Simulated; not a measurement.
## Pulling apart zinc-blende GaP on a (110) plane

A periodic column of 14 atoms of zinc-blende GaP on a (110) plane, 13.6 Å high with a cross-section of 21.45 Å², is opened rigidly by δ between two planes (GaP and GaP) that lie 1.95 Å apart in the crystal; no atom relaxes. E is the energy per area over the closed crystal. It reaches 2.52 J/m² at δ = 3.5 Å and 2.546 J/m² at 7 Å, which is taken as W, the work of separation into unrelaxed faces. Rose's binding relation, made for metals, has E = W·[1 - (1 + t)·exp(-t)] with t = δ/λ, so each row gives a t, and t should be a line through zero in δ. At large t a small error in W moves t much: 1 % in W is about 0.05 at t = 3. These are PBE (plane waves to 420 eV, PAW) values and carry that method's errors. All rows share a 7×5×2 k mesh and Fermi-Dirac smearing of 0.05 eV (energies taken to zero smearing), without spin polarisation or spin-orbit coupling.

| δ (Å) | t | E (J/m²) |
|---|---|---|
| 0.30 | 0.52 | 0.248 |
| 0.45 | 0.79 | 0.480 |
| 0.60 | 1.07 | 0.736 |
| 0.80 | 1.44 | 1.077 |
| 1.00 | 1.83 | 1.391 |
| 1.70 | ? | ? |

**Question.** Using a straight line, estimate the missing t at δ = 1.70 from the other rows, showing the fit.

**Answer.** With u = δ - 0.63, the rows have u = -0.33000, -0.18000, -0.03000, 0.17000, 0.37000. Means: u 0, t 1.130. About the means, the sum of products is 0.57600 and the sum of squares of u is 0.30800; the slope is their ratio. Least squares gives t = 1.130 + 1.870·u. Residuals (row less fit): 0.007, -0.003, -0.004, -0.008, 0.008; standard error 0.008 (degrees of freedom: 3). The slope gives λ = 0.53 Å, and the line's value at δ = 0 is -0.05, where the relation has zero. The relation's largest opening stress is W/(e·λ) = 2.546/(2.718 × 0.53) × 10 = 18 GPa; the steepest step between computed openings has 17 GPa. At the withheld row, u = 1.07000, so t = 1.130 + 1.870 × 1.07000 = 3.131. The calculation gives 3.26, 0.129 above the prediction (4.7 % of the range of t in the table). The row lies outside the fitted rows, so this is an extrapolation.

 Openings of 0.15, 1.3, 2.2 and 2.8 Å were run too and aren't shown. Only series are tabulated where E rises all the way to W of 0.6 J/m² or more and the shown t lie near a line through zero, so the table doesn't show how often the relation holds.

In energy, the predicted t means E = 2.546 × [1 - (1 + 3.13)·exp(-3.13)] = 2.09 J/m², against 2.13 J/m² from the run.

Each row is one calculation, so residuals can be the form's limits or numerical noise.
